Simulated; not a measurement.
# Hypothetical fluorite ZrSe2: pressure 1.5 GPa

Consider ZrSe$_{2}$ in the fluorite structure (space group Fm-3m, No. 225; a = 6.508 Å; a hypothetical phase, not in the database extracts checked).

The change: a hydrostatic pressure of 1.5 GPa.

Calculations: PBEsol, scalar-relativistic without spin-orbit coupling, earlier PAW set. k-mesh 12×12×12 (Γ-centred); smearing 0.05 eV (Fermi–Dirac).

| quantity | base | changed | shift |
|---|---|---|---|
| volume per atom | 22.97 Å³ | 22.61 Å³ | -0.36 Å³ |
| density | 6.00 g/cm³ | 6.10 g/cm³ | +0.095 g/cm³ |
| lattice parameter a | 12.298 bohr | 12.234 bohr | -0.064 bohr |
| shortest interatomic distance | 5.325 bohr | 5.297 bohr | -0.028 bohr |
| band gap | zero | zero | – |

Final structure:

```
CELL_PARAMETERS angstrom
      0.00000     3.23686     3.23686
      3.23686     0.00000     3.23686
      3.23686     3.23686     0.00000
ATOMIC_POSITIONS crystal
  Zr 0.00000 0.00000 0.00000
  Se 0.25000 0.25000 0.25000
  Se 0.75000 0.75000 0.75000
```

Load acts through the strain it causes; cell and atoms are relaxed under it. Stability against distortions was not tested. All final runs are without spin polarisation.
